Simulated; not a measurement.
MgB2 (P6/mmm): the defect O interstitial

These are PBE, PAW (plane waves to 420 eV) values and carry that method's errors. Cell and caveats: 108-site cell; 4×4×4 shifted k-points; start: void with 2B nearest, no. 1; not converged in cell size; the relaxation kept the symmetry of the starting site; relaxed from one start, so a lower configuration may exist; flagged in the runs: a host that isn't quite at rest in this cell.

Neighbours after relaxation, in Å: of the O atom: B 1.38, B 1.38, Mg 2.27, Mg 2.27.

Formation energies E_f are those of the neutral cell. Chemical conditions: B-richest allowed (Δμ(O) = -5.29 eV, bounded by MgB4 (Pnma), rock-salt MgO; only phases computed here count, gases as isolated molecules at 0 K); Mg-rich (Δμ(O) = -5.37 eV, bounded by rock-salt MgO; only phases computed here count, gases as isolated molecules at 0 K). Reference phases: O: O2 molecule in a box.

The name describes the start; the neighbours show where the atoms ended.

```tsv
charge	moment (μB)	largest move off a lattice site (Å)	E_f, B-richest allowed (eV)	E_f, Mg-rich (eV)
0	not spin-polarised	0.48	4.58	4.67
```

Flagged in the runs: a host that isn't quite at rest in this cell.
